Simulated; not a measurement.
Surface energy of the (310) surface of bcc Na in its 1x1 cell, outermost plane spacing 1.33 Å in the ideal cut, worked from total energies, which count from the potentials' own zero.

These are PBE (plane waves to 420 eV, PAW) values and carry that method's errors.

Set-up: 9 atoms, 10.6 Å thick at the start; mesh 9x6x1; 0.1 eV smearing; dipole correction on; all atoms relaxed; held to the part of the start's symmetry that mesh and held atoms allow; no spin, no spin-orbit, no U.

```
quantity                                             value
------------------------------------------  --------------
slab, Na9                                   -13376.9395 eV
bulk cell, Na, on the slab's in-plane mesh   -1486.4164 eV
area of one face                                 27.891 Å²
```

Question: What surface energy follows, as the mean over the slab's two faces?

Answer: the slab holds N = 9 bulk cells, so E(slab) − N·E(bulk) = 0.808 eV. Divided by 2A = 55.78 Å² this is 14.5 meV/Å², and with 1 eV/Å² = 16.02 J/m², γ = 0.23 J/m².
